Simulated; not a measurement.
The structure below was relaxed with DFT with r2SCAN, PAW potentials and a 500 eV plane-wave cutoff, scalar-relativistic without spin-orbit coupling.

```xyz
2
Lattice="0.0000 2.4478 2.4478 2.4478 0.0000 2.4478 2.4478 2.4478 0.0000" Properties=species:S:1:pos:R:3 pbc="T T T"
N      0.0000     0.0000     0.0000
Y      2.4478     2.4478     2.4478
```

Task: Find the space group and the Wyckoff positions.

Result: Space group Fm-3m (No. 225); a = b = c = 4.8957 Å, α = β = γ = 90.00°

```json
[
 {"atom": "N", "site": "4a", "symmetry": "m-3m", "x": "0.0000", "y": "0.0000", "z": "0.0000"},
 {"atom": "Y", "site": "4b", "symmetry": "m-3m", "x": "0.5000", "y": "0.5000", "z": "0.5000"}
]
```

Task: Describe the coordination.

Result: The crystal has 8 atoms in its conventional cell. Cell: a = b = c = 4.8957 Å, α = β = γ = 90.00°. N is surrounded by 6 Y at 2.448 Å (octahedral). Y is coordinated by 6 N at 2.448 Å (octahedral). (Neighbours: up to the widest gap in distance over summed covalent radii, below 1.35, at either atom; cation-cation and far metal-metal contacts left out.)

No phonon test of stability was made. The cell was made from ZrN by this change: Zr → Y.
